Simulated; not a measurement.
A 142-atom cell of Ti vacancy + Si vacancy in TiSi2 (Cmcm), charge 0, off equilibrium (a step of a relaxation). Calculation: PBE, PAW (plane waves to 420 eV). 3×3×4 shifted k-points, no spin polarisation. The relaxation began from host sites. No random moves were made; the vacancy pair has no symmetry (P1) that could hold atoms in place.

```
142
Lattice="14.186 0.000 0.000 0.000 13.563 0.000 0.000 0.000 10.740" Properties=species:S:1:pos:R:3 pbc="T T T"
Ti    -0.026    12.132     0.895
Ti     1.760     5.370     0.905
Ti     1.771     8.169     2.686
Si     0.007     3.269     0.911
Si    -0.003     5.973     2.687
Si     0.000     7.575     0.893
Si     0.004    10.179     2.682
Si     1.753     3.280     2.679
Si     1.770    10.183     0.899
Si     1.754    12.905     2.608
Ti     0.001     1.412     6.298
Ti     0.027    12.182     4.453
Ti     1.755     5.347     4.464
Ti     1.770     8.176     6.268
Si    -0.002     3.292     4.459
Si     0.001     5.963     6.266
Si     0.000     7.576     4.479
Si     0.004    10.197     6.259
Si     1.663     0.879     4.395
Si     1.766     3.391     6.268
Si     1.774    10.173     4.469
Si     1.770    12.832     6.229
Ti    -0.023     1.408     9.767
Ti     0.018    12.194     8.059
Ti     1.774     5.390     8.062
Ti     1.772     8.174     9.848
Si     0.001     3.395     8.064
Si    -0.001     5.960     9.848
Si     0.001     7.573     8.058
Si     0.002    10.193     9.852
Si     1.778     0.830     8.061
Si     1.768     3.341     9.868
Si     1.767    10.178     8.059
Si     1.754    12.927     9.943
Ti     3.583     1.379     2.748
Ti     3.540    12.176     0.910
Ti     5.316     5.378     0.896
Ti     5.317     8.178     2.687
Si     3.520     3.318     0.904
Si     3.538     5.952     2.689
Si     3.542     7.571     0.902
Si     3.538    10.191     2.681
Si     5.270     0.797     0.896
Si     5.306     3.381     2.687
Si     5.314    10.175     0.897
Si     5.321    12.758     2.690
Ti     3.534     1.386     6.244
Ti     3.530    12.176     4.463
Ti     5.323     5.386     4.481
Ti     5.317     8.177     6.267
Si     3.539     3.374     4.472
Si     3.537     5.968     6.263
Si     3.539     7.572     4.473
Si     3.538    10.193     6.268
Si     5.331     0.799     4.484
Si     5.311     3.391     6.265
Si     5.310    10.179     4.477
Si     5.304    12.755     6.270
Ti     3.576     1.387     9.797
Ti     3.510    12.188     8.077
Ti     5.316     5.383     8.055
Ti     5.314     8.179     9.848
Si     3.535     3.373     8.060
Si     3.541     5.967     9.849
Si     3.541     7.575     8.056
Si     3.536    10.195     9.853
Si     5.317     0.808     8.047
Si     5.306     3.382     9.849
Si     5.307    10.178     8.058
Si     5.310    12.764     9.842
Ti     7.085     1.397     2.676
Ti     7.085    12.164     0.892
Ti     8.860     5.389     0.893
Ti     8.864     8.177     2.684
Si     7.088     3.386     0.896
Si     7.088     5.978     2.685
Si     7.089     7.583     0.895
Si     7.091    10.177     2.687
Si     8.871     0.797     0.896
Si     8.869     3.392     2.683
Si     8.870    10.172     0.893
Si     8.866    12.756     2.685
Ti     7.101     1.395     6.267
Ti     7.094    12.164     4.483
Ti     8.861     5.386     4.477
Ti     8.865     8.176     6.267
Si     7.090     3.384     4.474
Si     7.092     5.979     6.269
Si     7.091     7.582     4.477
Si     7.088    10.176     6.268
Si     8.871     0.800     4.469
Si     8.871     3.393     6.263
Si     8.870    10.172     4.479
Si     8.873    12.764     6.267
Ti     7.088     1.394     9.851
Ti     7.093    12.165     8.054
Ti     8.866     5.381     8.057
Ti     8.866     8.177     9.845
Si     7.091     3.384     8.059
Si     7.088     5.978     9.845
Si     7.089     7.586     8.057
Si     7.091    10.175     9.845
Si     8.880     0.807     8.059
Si     8.869     3.392     9.850
Si     8.871    10.171     8.055
Si     8.873    12.759     9.845
Ti    10.654     1.387     2.676
Ti    10.643    12.168     0.905
Ti    12.424     5.356     0.903
Ti    12.412     8.170     2.686
Si    10.643     3.382     0.900
Si    10.645     5.958     2.685
Si    10.641     7.574     0.899
Si    10.642    10.174     2.686
Si    12.563     0.866     0.943
Si    12.433     3.317     2.681
Si    12.413    10.170     0.900
Si    12.456    12.807     2.684
Ti    10.650     1.385     6.246
Ti    10.639    12.169     4.466
Ti    12.422     5.358     4.472
Ti    12.414     8.179     6.267
Si    10.644     3.378     4.468
Si    10.641     5.970     6.263
Si    10.641     7.574     4.472
Si    10.646    10.184     6.264
Si    12.516     0.863     4.425
Si    12.417     3.390     6.266
Si    12.419    10.177     4.470
Si    12.426    12.805     6.235
Ti    10.657     1.387     9.865
Ti    10.650    12.173     8.051
Ti    12.406     5.394     8.053
Ti    12.412     8.174     9.845
Si    10.647     3.379     8.058
Si    10.644     5.971     9.849
Si    10.641     7.577     8.056
Si    10.645    10.182     9.844
Si    12.401     0.817     8.047
Si    12.420     3.385     9.847
Si    12.422    10.180     8.056
Si    12.417    12.811     9.866
```

**Question.** Which atoms (counted from 1) feel the largest forces, and how much energy is released by the end of this relaxation?

**Answer.** 
```tsv
atom	Fx	Fy	Fz	size (eV/Å)
Si34	-0.03	0.40	0.13	0.42
Si10	0.04	0.39	0.01	0.39
Si115	0.28	0.13	0.22	0.37
Si19	-0.09	-0.01	-0.35	0.36
Si31	0.02	-0.28	0.05	0.29
```
Relaxation lowers the energy by 0.10 eV.
